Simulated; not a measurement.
Step 4 of the relaxation of Ti on the Zr site in monoclinic ZrO2, charge 0: positions (Å) and forces (eV/Å). Level of theory: PBE, PAW (plane waves to 420 eV). 2×2×2 shifted k-points, no spin polarisation. The relaxation began from host sites, with small random moves.

```
96
Lattice="10.3787 0.0000 -0.0063 0.0000 10.4835 0.0000 -1.8006 0.0000 10.6059" Properties=species:S:1:pos:R:3:forces:R:3 pbc="T T T"
Ti     1.1101     0.2705     1.0696    0.2949    0.1404    0.3186
Zr     0.8077     2.3955     3.7804    0.1459   -0.1170   -0.0864
Zr     3.4733     2.8108     1.5419   -0.0008    0.0562    0.0108
Zr     3.0481     5.0273     4.1786    0.0312   -0.1260    0.0089
O     -0.4384     0.9246     4.5151    0.0611    0.0749   -0.0241
O      0.0639     1.6412     1.8163    0.1859   -0.3046   -0.0847
O      1.4652     3.8873     5.1622    0.0514    0.0993    0.0718
O      1.9129     3.9853     2.5199   -0.0312    0.0045   -0.0164
O      2.3997     1.3223     2.8098   -0.1975    0.0958    0.0158
O      2.7491     1.2898     0.1719   -0.0370    0.0102    0.1021
O      4.2633     3.5320     3.4402    0.0251    0.0587    0.0457
O      4.7108     4.3148     0.7922    0.0393    0.0430   -0.0208
Zr     0.3353     0.2282     6.4224    0.0628    0.0141    0.0218
Zr    -0.1021     2.3872     9.0950    0.0957    0.0079   -0.0729
Zr     2.6064     2.8514     6.8441    0.0068    0.0781    0.0491
Zr     2.1459     5.0120     9.4960    0.0574   -0.0817    0.0013
O     -1.3080     0.8708     9.8727    0.0295    0.0828    0.0511
O     -0.8890     1.6867     7.1944    0.0027   -0.0577    0.0038
O      0.5659     3.8684    10.4734    0.0134    0.0511    0.0393
O      1.0165     3.9665     7.8243   -0.0399   -0.0210    0.0200
O      1.4719     1.2796     8.1122   -0.0020    0.0500   -0.0291
O      1.9116     1.3478     5.4545    0.0258   -0.0500   -0.0508
O      3.3745     3.5323     8.7465    0.0227   -0.0007   -0.0331
O      3.8186     4.3345     6.0909   -0.0374   -0.0269    0.0012
Zr     1.2482     5.4758     1.1161    0.0021   -0.0751   -0.0446
Zr     0.7848     7.6485     3.7578    0.0765   -0.0116    0.0105
Zr     3.4543     8.1408     1.5225    0.0210   -0.0833   -0.0640
Zr     3.0247    10.2757     4.1476    0.1045    0.0005    0.1192
O     -0.4267     6.1534     4.5012    0.0561    0.0882   -0.0357
O      0.0242     6.9518     1.8450   -0.1162    0.0483    0.0113
O      1.4563     9.1419     5.1488    0.0275    0.0244   -0.0119
O      1.8841     9.3070     2.4549   -0.0941    0.0138   -0.0291
O      2.3694     6.5518     2.7839   -0.0131   -0.0037   -0.0203
O      2.8267     6.5624     0.1329   -0.0327    0.1275    0.0101
O      4.2466     8.7870     3.4241   -0.0685    0.0413    0.0244
O      4.7366     9.5647     0.7885   -0.0580   -0.0059   -0.0792
Zr     0.3446     5.4759     6.4161    0.0814   -0.0281    0.0400
Zr    -0.1059     7.6275     9.0701    0.1234   -0.0102    0.0469
Zr     2.6038     8.1037     6.8317    0.0486   -0.0126    0.0303
Zr     2.1233    10.2528     9.5021   -0.0456   -0.0828    0.1375
O     -1.3284     6.1430     9.8073   -0.0234   -0.0056    0.0285
O     -0.8804     6.9409     7.1533   -0.0365    0.0335    0.0056
O      0.5547     9.1189    10.4622    0.0794   -0.0600   -0.1076
O      1.0152     9.2124     7.8138   -0.0321   -0.0055   -0.0309
O      1.4809     6.5245     8.0866   -0.0359   -0.0517   -0.0171
O      1.9251     6.5890     5.4335   -0.0143   -0.0007   -0.0159
O      3.3697     8.7934     8.7459    0.0925   -0.1025   -0.0285
O      3.8128     9.5717     6.0759    0.0325    0.0251    0.0203
Zr     6.4319     0.2265     1.1065   -0.0899    0.1061    0.0520
Zr     5.9746     2.3919     3.7606   -0.0423    0.0434   -0.0033
Zr     8.6837     2.8526     1.5196   -0.1243    0.0726    0.0374
Zr     8.2463     5.0135     4.1781   -0.1012   -0.0973   -0.0669
O      4.7635     0.9128     4.5008   -0.0324   -0.0314    0.0229
O      5.2092     1.7026     1.8568    0.0387   -0.0279   -0.0260
O      6.6585     3.8996     5.1645    0.0139   -0.0014   -0.0130
O      7.1177     3.9636     2.5075   -0.0115    0.0753    0.0243
O      7.5732     1.2823     2.7734    0.0228   -0.0423    0.0100
O      8.0255     1.3365     0.1250    0.0733   -0.0216    0.0335
O      9.4773     3.5244     3.4072   -0.0080   -0.0288   -0.0108
O      9.9257     4.2982     0.7789    0.0432    0.0757    0.0011
Zr     5.5297     0.2196     6.4107   -0.0868   -0.0206   -0.0545
Zr     5.0848     2.3773     9.0672   -0.0551    0.0850   -0.0104
Zr     7.7945     2.8451     6.8380   -0.0610    0.0212    0.0032
Zr     7.3351     5.0097     9.4881   -0.0134   -0.0619    0.0111
O      3.8484     0.9248     9.8187    0.0051   -0.0372    0.0426
O      4.3155     1.7028     7.1625    0.0029    0.0009   -0.0118
O      5.7588     3.8841    10.4796   -0.0048   -0.0139   -0.0675
O      6.2110     3.9601     7.8184    0.0096    0.0160   -0.0038
O      6.6782     1.2641     8.0926    0.0195   -0.0069    0.0119
O      7.1109     1.3467     5.4353    0.0590   -0.0251   -0.0242
O      8.5596     3.5144     8.7543   -0.0207   -0.0057   -0.0158
O      9.0260     4.3094     6.0734   -0.0296   -0.0120    0.0307
Zr     6.4076     5.4793     1.1087   -0.0939   -0.0368    0.0891
Zr     5.9663     7.6399     3.7468   -0.0302   -0.0491   -0.0369
Zr     8.6952     8.1007     1.5334   -0.1196   -0.2874    0.0619
Zr     8.2406    10.2639     4.1825   -0.1018   -0.0465   -0.0059
O      4.7593     6.1549     4.5047    0.0263    0.0657    0.0065
O      5.1877     6.9554     1.8544    0.0651    0.0032   -0.0172
O      6.6533     9.1374     5.1583    0.0033    0.0177    0.0271
O      7.1132     9.2135     2.5143   -0.0379    0.0000   -0.0225
O      7.5614     6.5260     2.7735    0.0376    0.0251   -0.0188
O      8.0107     6.5746     0.1265    0.0732    0.1270    0.0112
O      9.4641     8.7863     3.4209   -0.0833   -0.0025    0.0344
O      9.9735     9.5836     0.8073    0.2286    0.2821   -0.0015
Zr     5.5350     5.4700     6.4109   -0.0110    0.0045    0.0143
Zr     5.0834     7.6369     9.0651   -0.0699    0.0027   -0.0855
Zr     7.7856     8.0915     6.8311   -0.0486   -0.0721   -0.0560
Zr     7.3757    10.2598     9.5068   -0.5403   -0.2474   -0.4422
O      3.8567     6.1550     9.8060    0.0293    0.0152    0.0107
O      4.3150     6.9561     7.1627    0.0057   -0.0168   -0.0321
O      5.7879     9.1354    10.4824    0.1407    0.0425    0.0062
O      6.2046     9.2014     7.8144    0.0256    0.0044    0.0573
O      6.6664     6.5094     8.0795   -0.0014    0.0412    0.0039
O      7.1184     6.5826     5.4220    0.0026    0.0318    0.0197
O      8.5599     8.7653     8.7380   -0.0519    0.0988    0.0572
O      9.0134     9.5631     6.0809   -0.0354   -0.0104    0.0039
```

The cell's energy here lies 0.051 eV above the relaxed end, reached after 7 steps.
